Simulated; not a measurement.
## CsCl-type TlI (high-temperature phase)

These are PBE0-D3(BJ) (plane waves, PAW) values and carry that method's errors.

Numerical settings: plane-wave cutoff 460 eV, 6×6×6 k mesh, Fermi–Dirac smearing 0.01 eV, scalar-relativistic PAW data made under PBE.

Cell: relaxed at this level.

```json
{
  "equilibrium_volume_per_atom": "36.02 Å³/atom",
  "bulk modulus B0": "20.7 GPa",
  "band_gap": "2.74 eV (on the SCF k mesh)",
  "smallest_direct_gap_on_the_k_points_sampled": "3.13 eV",
  "Γ–Γ gap": "8.43 eV",
  "equilibrium_lattice_constant_a": "4.161 Å"
}
```

Spin–orbit coupling is not included; with these elements it can move the gap by several tenths of an eV or more.

The result took about 16 core-minutes (a rough figure).

The program is an electronic-structure code.
